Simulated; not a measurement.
The reference is ZrN in the rock salt structure (space group Fm-3m, No. 225; a = 4.5956 Å; relaxed with 0.1 eV smearing). Axes: x, y, z lie along the cube axes.

(Cell as relaxed with PBE.)

Levels (PAW, earlier PAW set): PBE (420 eV, no spin-orbit coupling); r2SCAN (500 eV, scalar-relativistic without spin-orbit coupling).

Each level relaxes its own structure.

```tsv
base	PBE	r2SCAN
volume per atom	12.13 Å³	12.06 Å³
lattice parameter a	4.596 Å	4.587 Å
band gap	zero	zero
```

Modification: the symmetric strain tensor [-0.0114 0.0052 0.0097; 0.0052 -0.0188 0.0089; 0.0097 0.0089 0.0047]; the atoms relax in the strained cell.

| quantity | PBE | r2SCAN |
|---|---|---|
| energy relative to the base (free energy F) | +15 meV/atom | +16 meV/atom |
| shortest interatomic distance | 2.255 Å | 2.250 Å |
| stress (xx, yy, zz, yz, xz, xy; compression positive) | (8.3, 12.0, 1.0, -2.2, -2.4, -1.4) GPa | (8.7, 12.6, 1.1, -2.4, -2.6, -1.5) GPa |

PBE's energy relative to the base lies 0.7 meV/atom below r2SCAN's; PBE's shortest interatomic distance lies 0.0043 Å above r2SCAN's (0.2 %). Neither level is exact; r2SCAN is the comparison here, not a measurement.

No phonon test of stability was made. All final runs are without spin polarisation. An odd electron count without spin: ZrN.
